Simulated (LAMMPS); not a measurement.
Atomistic model of a symmetric tilt boundary about [001] in NiAl (CsCl type), boundary plane (510) of one grain on (5-10) of the other.

Level of theory: classical force field (static), pair style meam, file MoCoNiVFeAlCr_2nn.meam (LAMMPS).

Starting crystal:

Space group Pm-3m (No. 221); a = 2.8771 Å, b = 2.8771 Å, c = 2.8771 Å, α = 90.00°, β = 90.00°, γ = 90.00°

```csv
atom,site,symmetry,x,y,z
Al,1b,m-3m,0.5000,0.5000,0.5000
Ni,1a,m-3m,0.0000,0.0000,0.0000
```

Task: Give the largest excess energy of an atom, the disorientation (full cubic symmetry), the excess volume as this potential yields it.

Result: largest excess energy of an atom: 0.43 eV; disorientation (full cubic symmetry): 22.62 °; excess volume: 0.24 Å.
